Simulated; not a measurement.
Start of a relaxation of Ge/AlAs (001) superlattice on AlAs, mixed-anion interfaces in a 2x1 pattern:

```
CELL_PARAMETERS angstrom
      8.10244     0.00000     0.00000
      0.00000     4.05122     0.00000
      0.00000     0.00000    34.51588
ATOMIC_POSITIONS crystal
  As 0.25000 0.00000 0.00000
  Ge 0.75000 0.00000 0.00000
  Ge 0.25000 0.50000 0.04185
  Ge 0.75000 0.50000 0.04185
  Ge 0.00000 0.50000 0.08370
  Ge 0.50000 0.50000 0.08370
  Ge 0.00000 0.00000 0.12555
  Ge 0.50000 0.00000 0.12555
  Ge 0.25000 0.00000 0.16740
  Ge 0.75000 0.00000 0.16740
  Ge 0.25000 0.50000 0.20926
  Ge 0.75000 0.50000 0.20926
  Ge 0.00000 0.50000 0.25111
  Ge 0.50000 0.50000 0.25111
  Ge 0.00000 0.00000 0.29296
  Ge 0.50000 0.00000 0.29296
  Ge 0.25000 0.00000 0.33481
  Ge 0.75000 0.00000 0.33481
  Ge 0.25000 0.50000 0.37666
  Ge 0.75000 0.50000 0.37666
  Ge 0.00000 0.50000 0.41851
  Ge 0.50000 0.50000 0.41851
  Ge 0.00000 0.00000 0.46036
  Ge 0.50000 0.00000 0.46036
  As 0.25000 0.00000 0.50222
  Ge 0.75000 0.00000 0.50222
  Al 0.25000 0.50000 0.54370
  Al 0.75000 0.50000 0.54370
  As 0.00000 0.50000 0.58518
  As 0.50000 0.50000 0.58518
  Al 0.00000 0.00000 0.62666
  Al 0.50000 0.00000 0.62666
  As 0.25000 0.00000 0.66814
  As 0.75000 0.00000 0.66814
  Al 0.25000 0.50000 0.70963
  Al 0.75000 0.50000 0.70963
  As 0.00000 0.50000 0.75111
  As 0.50000 0.50000 0.75111
  Al 0.00000 0.00000 0.79259
  Al 0.50000 0.00000 0.79259
  As 0.25000 0.00000 0.83407
  As 0.75000 0.00000 0.83407
  Al 0.25000 0.50000 0.87555
  Al 0.75000 0.50000 0.87555
  As 0.00000 0.50000 0.91704
  As 0.50000 0.50000 0.91704
  Al 0.00000 0.00000 0.95852
  Al 0.50000 0.00000 0.95852
```

The numbers are results of PBE (plane waves to 420 eV, PAW), not measurements. Scalar-relativistic, without spin–orbit coupling. Its k-point mesh 4×8×1, Fermi–Dirac width 0.01 eV.

Held fixed: cell quantities a, b, angles; free forces relaxed under 0.025 eV/Å.

What does it relax into, and how much energy is released?

The energy falls by 0.116 eV, and the end has space group Pmm2, which the start had and the run cannot lower.

```
CELL_PARAMETERS angstrom
      8.10244     0.00000     0.00000
      0.00000     4.05122     0.00000
      0.00000     0.00000    34.56642
ATOMIC_POSITIONS crystal
  As 0.25000 0.00000 0.99940
  Ge 0.75000 0.00000 0.00021
  Ge 0.25000 0.50000 0.04337
  Ge 0.75000 0.50000 0.04102
  Ge 0.99492 0.50000 0.08386
  Ge 0.50508 0.50000 0.08386
  Ge 0.00270 0.00000 0.12555
  Ge 0.49730 0.00000 0.12555
  Ge 0.25000 0.00000 0.16802
  Ge 0.75000 0.00000 0.16678
  Ge 0.25000 0.50000 0.20971
  Ge 0.75000 0.50000 0.20865
  Ge 0.99844 0.50000 0.25098
  Ge 0.50156 0.50000 0.25098
  Ge 0.99836 0.00000 0.29280
  Ge 0.50164 0.00000 0.29280
  Ge 0.25000 0.00000 0.33390
  Ge 0.75000 0.00000 0.33523
  Ge 0.25000 0.50000 0.37554
  Ge 0.75000 0.50000 0.37734
  Ge 0.00394 0.50000 0.41815
  Ge 0.49606 0.50000 0.41815
  Ge 0.99332 0.00000 0.45989
  Ge 0.50668 0.00000 0.45989
  As 0.25000 0.00000 0.50141
  Ge 0.75000 0.00000 0.50373
  Al 0.25000 0.50000 0.54412
  Al 0.75000 0.50000 0.54380
  As 0.00075 0.50000 0.58538
  As 0.49925 0.50000 0.58538
  Al 0.00243 0.00000 0.62694
  Al 0.49757 0.00000 0.62694
  As 0.25000 0.00000 0.66893
  As 0.75000 0.00000 0.66769
  Al 0.25000 0.50000 0.71030
  Al 0.75000 0.50000 0.70932
  As 0.99855 0.50000 0.75117
  As 0.50145 0.50000 0.75117
  Al 0.99859 0.00000 0.79265
  Al 0.50141 0.00000 0.79265
  As 0.25000 0.00000 0.83342
  As 0.75000 0.00000 0.83463
  Al 0.25000 0.50000 0.87475
  Al 0.75000 0.50000 0.87627
  As 0.00344 0.50000 0.91692
  As 0.49656 0.50000 0.91692
  Al 0.99601 0.00000 0.95851
  Al 0.50399 0.00000 0.95851
```
